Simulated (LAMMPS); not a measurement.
LAMMPS 22 Jul 2025, classical MD, SNAP (Ni_Zuo_JPCA2020.snapcoeff): Ni, 2048 atoms.

| Item | Value |
|---|---|
| task | MD, nve |
| potential | SNAP, Ni_Zuo_JPCA2020.snapcoeff Ni_Zuo_JPCA2020.snapparam |
| copies of the repeat unit | 8×8×8 |
| shape (slab and sphere leave vacuum in the box) | bulk |
| steps | 400 |
| timestep | 1 fs |
| thermo | 50 |
| newton | on (default) |
| atom_modify sort (bins of 2 Å where set) | 1000 (default) |
| comm_style | brick (default) |
| box | 28.2 × 28.2 × 28.2 Å |
| start | generated fcc lattice, warmed in an untimed run |

All runs start from one configuration, warmed at this fixed volume for 300 steps under a thermostat at 100 K. The run at a skin of 2 Å has a mean temperature of 99.7 K and a mean pressure of 0.2 GPa.

One run each, on a shared machine, so no times are given.

With neigh_modify every 1 delay 0 check yes, skins of 0.1, 0.3, 0.5, 1, 1.5, 2, 3 Å were run. Further schedules:
- skin 2 Å, every 100 delay 0 check no
- skin 0.3 Å, every 100 delay 0 check no
- skin 0.3 Å, every 10 delay 0 check yes
- skin 1 Å, every 1 delay 10 check yes
- skin 0.3 Å, every 20 delay 0 check no
- skin 1 Å, every 100 delay 0 check no
- skin 1 Å, every 10 delay 0 check yes

A schedule rebuilds too seldom if it shows a dangerous build, rebuilds less often than the check at every step does at that skin, or fails.

### Question
Which schedules can miss pairs here, and how do rebuilds depend on the skin?

### Answer
With the check at every step the rebuilds are 39 at 0.1 Å, 12 at 0.3 Å, 6 at 0.5 Å, 0 at 1 Å, 0 at 1.5 Å, 0 at 2 Å, 0 at 3 Å. Too seldom: skin 0.3 Å, every 100 delay 0 check no (4 rebuilds against 12), and, by a little, skin 0.3 Å, every 10 delay 0 check yes (11 against 12), where a due rebuild can wait for the next check.

| setting | rebuilds | dangerous builds | list entries an atom | change of the total energy (meV/atom) |
|---|---|---|---|---|
| skin 0.1 Å, every 1 delay 0 check yes | 39 | — | 18.2 | under 0.001 |
| skin 0.3 Å, every 1 delay 0 check yes | 12 | — | 40.9 | under 0.001 |
| skin 0.5 Å, every 1 delay 0 check yes | 6 | — | 42.0 | under 0.001 |
| skin 1 Å, every 1 delay 0 check yes | 0 | — | 53.9 | under 0.001 |
| skin 1.5 Å, every 1 delay 0 check yes | 0 | — | 70.9 | under 0.001 |
| skin 2 Å, every 1 delay 0 check yes | 0 | — | 81.7 | under 0.001 |
| skin 3 Å, every 1 delay 0 check yes | 0 | — | 139 | under 0.001 |
| skin 2 Å, every 100 delay 0 check no | 4 | not counted | 81.8 | under 0.001 |
| skin 0.3 Å, every 100 delay 0 check no | 4 | not counted | 41.0 | under 0.001 |
| skin 0.3 Å, every 10 delay 0 check yes | 11 | 0 | 40.9 | under 0.001 |
| skin 1 Å, every 1 delay 10 check yes | 0 | 0 | 53.9 | under 0.001 |
| skin 0.3 Å, every 20 delay 0 check no | 20 | not counted | 41.0 | under 0.001 |
| skin 1 Å, every 100 delay 0 check no | 4 | not counted | 53.9 | under 0.001 |
| skin 1 Å, every 10 delay 0 check yes | 0 | 0 | 53.9 | under 0.001 |

Where the energy changes as in the checked runs, the late rebuilds cost nothing that shows in this run. List entries are as LAMMPS prints them (Ave neighs/atom).
